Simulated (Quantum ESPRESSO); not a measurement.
# A self-consistent single point of Zr2Se3S3 (Pm, 8 atoms in the cell) with Quantum ESPRESSO

Level of theory: PBEsol, PSlibrary PAW (PBE) pseudopotentials (plane waves; Quantum ESPRESSO).

Input:

```fortran
&control
    calculation = 'scf'
    prefix = 'scf'
    outdir = './tmp'
    pseudo_dir = './'
    tprnfor = .true.
    tstress = .true.
/
&system
    ibrav = -12
    A = 5.42199000
    B = 3.73122000
    C = 9.60829014
    cosAC = -0.1082232099
    nat = 8
    ntyp = 3
    ecutwfc = 55
    ecutrho = 330
    occupations = 'smearing'
    smearing = 'fd'
    degauss = 0.000734986
    input_dft = 'pbesol'
/
&electrons
    conv_thr = 1e-10
    mixing_beta = 0.3
/
ATOMIC_SPECIES
Zr    91.2240  Zr.pbe-spn-kjpaw_psl.1.0.0.UPF
Se    78.9710  Se.pbe-n-kjpaw_psl.1.0.0.UPF
S     32.0600  S.pbe-n-kjpaw_psl.1.0.0.UPF
ATOMIC_POSITIONS crystal
Zr    0.72257000    0.50000000    0.34428000
Zr    0.27948000    0.00000000    0.65832000
Se    0.47781000    0.00000000    0.16818000
Se    0.24111000    0.50000000    0.44597000
Se    0.76098000    0.00000000    0.55713000
S     0.12198000    0.50000000    0.82173000
S     0.89157000    0.00000000    0.18708000
S     0.50450000    0.50000000    0.81729000
K_POINTS automatic
3 4 2  0 0 0
```

Output, abridged:

```
     file Zr.pbe-spn-kjpaw_psl.1.0.0.UPF: wavefunction(s)  4S 4P renormalized
     file Se.pbe-n-kjpaw_psl.1.0.0.UPF: wavefunction(s)  4S renormalized
     file S.pbe-n-kjpaw_psl.1.0.0.UPF: wavefunction(s)  3S 3P renormalized
     G-vector sticks info
     --------------------
     sticks:   dense  smooth     PW     G-vecs:    dense   smooth      PW
     Sum        1895    1273    353               132035    71913   10947

     bravais-lattice index     =          -12
     lattice parameter (alat)  =      10.2461  a.u.
     unit-cell volume          =    1304.0492 (a.u.)^3
     number of atoms/cell      =            8
     number of atomic types    =            3
     number of electrons       =        60.00
     number of Kohn-Sham states=           36
     kinetic-energy cutoff     =      55.0000  Ry
     charge density cutoff     =     330.0000  Ry
     scf convergence threshold =      1.0E-10
     mixing beta               =       0.3000
     number of iterations used =            8  plain     mixing
     Exchange-correlation= PBESOL
                           (   1   4  10   8   0   0   0)

     crystal axes: (cart. coord. in units of alat)
               a(1) = (   1.000000   0.000000   0.000000 )
               a(2) = (   0.000000   0.688164   0.000000 )
               a(3) = (  -0.191782   0.000000   1.761688 )

     reciprocal axes: (cart. coord. in units 2 pi/alat)
               b(1) = (  1.000000 -0.000000  0.108863 )
               b(2) = (  0.000000  1.453141 -0.000000 )
               b(3) = (  0.000000  0.000000  0.567637 )

     ./Zr.pbe-spn-kjpaw_psl.1.0.0.UPF
     Pseudo is Projector augmented-wave + core cor, Zval = 12.0
     Shape of augmentation charge: PSQ
     Using radial grid of 1225 points,  6 beta functions with:
     Q(r) pseudized with 0 coefficients

     ./Se.pbe-n-kjpaw_psl.1.0.0.UPF
     Pseudo is Projector augmented-wave + core cor, Zval =  6.0
     Shape of augmentation charge: PSQ
     Using radial grid of 1211 points,  4 beta functions with:
     Q(r) pseudized with 0 coefficients

     ./S.pbe-n-kjpaw_psl.1.0.0.UPF
     Pseudo is Projector augmented-wave + core cor, Zval =  6.0
     Shape of augmentation charge: PSQ
     Using radial grid of 1151 points,  6 beta functions with:
     Q(r) pseudized with 0 coefficients

     atomic species   valence    mass     pseudopotential
     Zr               12.00    91.22400     Zr( 1.00)
     Se                6.00    78.97100     Se( 1.00)
     S                 6.00    32.06000     S ( 1.00)

      2 Sym. Ops. (no inversion) found

   Cartesian axes

     site n.     atom                  positions (alat units)
         1        Zr     tau(   1) = (   0.6565433   0.3440822   0.6065141  )
         2        Zr     tau(   2) = (   0.1532261   0.0000000   1.1597547  )
         3        Se     tau(   3) = (   0.4455561   0.0000000   0.2962808  )
         4        Se     tau(   4) = (   0.1555810   0.3440822   0.7856602  )
         5        Se     tau(   5) = (   0.6541325   0.0000000   0.9814895  )
         6        S      tau(   6) = (  -0.0356130   0.3440822   1.4476322  )
         7        S      tau(   7) = (   0.8556914   0.0000000   0.3295767  )
         8        S      tau(   8) = (   0.3477585   0.3440822   1.4398103  )

     number of k points=    12  Fermi-Dirac smearing, width (Ry)=  0.0007
                       cart. coord. in units 2pi/alat
        k(    1) = (   0.0000000   0.0000000   0.0000000), wk =   0.0833333
        k(    2) = (   0.0000000   0.0000000  -0.2838186), wk =   0.0833333
        k(    3) = (   0.0000000   0.3632853   0.0000000), wk =   0.1666667
   [... 9 lines left out ...]

     Dense  grid:   132035 G-vectors     FFT dimensions: (  60,  45, 108)

     Smooth grid:    71913 G-vectors     FFT dimensions: (  50,  36,  90)

     Initial potential from superposition of free atoms

     starting charge      59.9955, renormalised to      60.0000

     Self-consistent Calculation

     iteration #  1     ecut=    55.00 Ry     beta= 0.30
     Davidson diagonalization with overlap
     ethr =  1.00E-02,  avg # of iterations =  2.1

     Threshold (ethr) on eigenvalues was too large:
     Diagonalizing with lowered threshold

     Davidson diagonalization with overlap
     ethr =  4.09E-04,  avg # of iterations =  2.2

     total energy              =   -1360.15589817 Ry
     estimated scf accuracy    <       0.27308567 Ry

     iteration #  2     ecut=    55.00 Ry     beta= 0.30
     Davidson diagonalization with overlap
     ethr =  4.55E-04,  avg # of iterations =  2.0

     total energy              =   -1360.16868050 Ry
     estimated scf accuracy    <       0.06041408 Ry

     iteration #  3     ecut=    55.00 Ry     beta= 0.30
     Davidson diagonalization with overlap
     ethr =  1.01E-04,  avg # of iterations =  2.9

     total energy              =   -1360.17442635 Ry
     estimated scf accuracy    <       0.01612841 Ry

   [... 11 blocks of this kind left out ...]

     iteration # 15     ecut=    55.00 Ry     beta= 0.30
     Davidson diagonalization with overlap
     ethr =  1.56E-12,  avg # of iterations =  5.7

     total energy              =   -1360.17531417 Ry
     estimated scf accuracy    <          5.0E-10 Ry

     iteration # 16     ecut=    55.00 Ry     beta= 0.30
     Davidson diagonalization with overlap
     ethr =  8.34E-13,  avg # of iterations =  2.4

     End of self-consistent calculation

          k = 0.0000 0.0000 0.0000 (  8983 PWs)   bands (ev):

   -42.2886 -42.2586 -20.4435 -20.3969 -20.3354 -20.2972 -20.2460 -20.2181
    -8.4528  -8.0178  -6.0006  -4.9310  -4.0800  -3.8140   0.9940   1.2465
     1.9400   2.3409   2.4404   2.8584   3.3929   4.4304   5.0282   5.4570
     5.6513   5.7252   5.9534   6.0125   6.6613   6.9219   7.5234   7.8611
     9.4686   9.6107   9.7876   9.9569

          k = 0.0000 0.0000-0.2838 (  9004 PWs)   bands (ev):

   -42.2886 -42.2586 -20.4435 -20.3969 -20.3354 -20.2972 -20.2460 -20.2181
    -8.4365  -8.0418  -5.9881  -4.9309  -4.0815  -3.8139   1.0893   1.2681
     1.4418   2.4414   2.8547   2.8562   3.3924   4.5389   5.0463   5.2531
     5.5756   5.6564   6.0116   6.0133   6.6353   6.8800   7.3883   7.9884
     9.4103   9.5754   9.8305   9.9796

   [... 10 blocks of this kind left out ...]

     the Fermi energy is     7.1559 ev

!    total energy              =   -1360.17531417 Ry
     estimated scf accuracy    <          5.8E-11 Ry
     smearing contrib. (-TS)   =      -0.00000000 Ry
     internal energy E=F+TS    =   -1360.17531417 Ry

     The total energy is F=E-TS. E is the sum of the following terms:
     one-electron contribution =    -118.90349995 Ry
     hartree contribution      =      85.06104028 Ry
     xc contribution           =     -69.92618761 Ry
     ewald contribution        =    -210.83696836 Ry
     one-center paw contrib.   =   -1045.56969853 Ry

     convergence has been achieved in  16 iterations

     Forces acting on atoms (cartesian axes, Ry/au):

     atom    1 type  1   force =     0.00000256    0.00000000    0.00082651
     atom    2 type  1   force =     0.00047446    0.00000000    0.00055355
     atom    3 type  2   force =    -0.00363552    0.00000000    0.00548291
     atom    4 type  2   force =    -0.00098105    0.00000000    0.00521951
     atom    5 type  2   force =    -0.00062605    0.00000000   -0.00529086
     atom    6 type  3   force =    -0.00071645    0.00000000   -0.01121729
     atom    7 type  3   force =     0.00417615    0.00000000    0.01395582
     atom    8 type  3   force =     0.00130590    0.00000000   -0.00953016

     Total force =     0.023069     Total SCF correction =     0.000013

          total   stress  (Ry/bohr**3)                   (kbar)     P=      -31.22
  -0.00021581   0.00000000  -0.00000196          -31.75        0.00       -0.29
   0.00000000  -0.00020834   0.00000000            0.00      -30.65        0.00
  -0.00000196   0.00000000  -0.00021262           -0.29        0.00      -31.28

   JOB DONE.
```

The run converged in 16 iterations.

The starting cell comes from a database of computed structures (which also holds hypothetical and non-ambient phases and stackings), without a prior relaxation at this level. With a pressure of about -3 GPa the cell is away from its equilibrium volume at this level. The off-diagonal (shear) stress printed above is not reliable, owing to a known fault in the shear stresses of such PAW runs.

Cost on one core of a shared machine: roughly 3 min.
